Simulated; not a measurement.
**(Ga,In)P: GaInP$_{2}$**

A 32-atom cell of (Ga,In)P started in the zinc blende structure, site fractions Ga 0.500, In 0.500, short-range order -0.04 in the first shell of the mixed sites (0 is random, a negative value favours unlike neighbours), space group P1 at the end.

The mixing enthalpy is taken against the end members in the zinc blende type, relaxed in the same cell and mesh.

All values below come from PBE (plane waves to 420 eV, PAW). No spin–orbit coupling; PBE gaps are too small against experiment. Its k-point mesh 3×3×3, Fermi–Dirac width 0.01 eV.

The volume per atom comes out as 23.53 Å³ and the In–P bonds is 2.559 Å on average, from 2.532 to 2.587 (32). The Ga–P bonds comes out as 2.410 Å on average, from 2.379 to 2.452 (32), the mixing enthalpy per site of the mixed sublattice is 38 meV and the departure of the mean lattice parameter from Vegard's line is under 0.15 %, inside the noise of the relaxations. The PBE gap over the mesh and listed points off it is 0.85 eV.

```yaml
crystal:
  lattice:
    - [-5.73026, 5.72887, 5.72926]
    - [5.73203, -5.72839, 5.73056]
    - [5.73284, 5.73098, -5.72879]
  atoms:
    - { symbol: In, position: [0.99332, 0.24778, 0.75011] }
    - { symbol: In, position: [0.99752, 0.50211, 0.50003] }
    - { symbol: Ga, position: [0.00421, 0.75267, 0.24745] }
    - { symbol: In, position: [0.24296, 0.99289, 0.74566] }
    - { symbol: Ga, position: [0.99724, 0.99483, 0.00084] }
    - { symbol: In, position: [0.24808, 0.24376, 0.49054] }
    - { symbol: Ga, position: [0.25141, 0.50726, 0.24867] }
    - { symbol: In, position: [0.50602, 0.75218, 0.75029] }
    - { symbol: Ga, position: [0.24856, 0.75172, 0.00847] }
    - { symbol: Ga, position: [0.49784, 0.99347, 0.49011] }
    - { symbol: In, position: [0.49779, 0.24805, 0.25420] }
    - { symbol: Ga, position: [0.75461, 0.50586, 0.75306] }
    - { symbol: In, position: [0.50702, 0.51083, 0.00889] }
    - { symbol: Ga, position: [0.74848, 0.75267, 0.50135] }
    - { symbol: Ga, position: [0.74985, 0.99349, 0.25151] }
    - { symbol: In, position: [0.75626, 0.25150, 0.99903] }
    - { symbol: P, position: [0.24793, 0.51100, 0.00866] }
    - { symbol: P, position: [0.25297, 0.74736, 0.76744] }
    - { symbol: P, position: [0.25157, 0.98534, 0.48571] }
    - { symbol: P, position: [0.50049, 0.25021, 0.00078] }
    - { symbol: P, position: [0.23487, 0.25141, 0.23195] }
    - { symbol: P, position: [0.51086, 0.49791, 0.74878] }
    - { symbol: P, position: [0.50075, 0.75078, 0.48828] }
    - { symbol: P, position: [0.76306, 0.99998, 0.01501] }
    - { symbol: P, position: [0.50084, 0.98736, 0.24799] }
    - { symbol: P, position: [0.73171, 0.24799, 0.73193] }
    - { symbol: P, position: [0.74757, 0.51394, 0.51167] }
    - { symbol: P, position: [0.00105, 0.75121, 0.00214] }
    - { symbol: P, position: [0.77006, 0.76343, 0.26805] }
    - { symbol: P, position: [0.98405, 0.98743, 0.75193] }
    - { symbol: P, position: [0.98771, 0.23765, 0.48840] }
    - { symbol: P, position: [0.01335, 0.51592, 0.25108] }
```
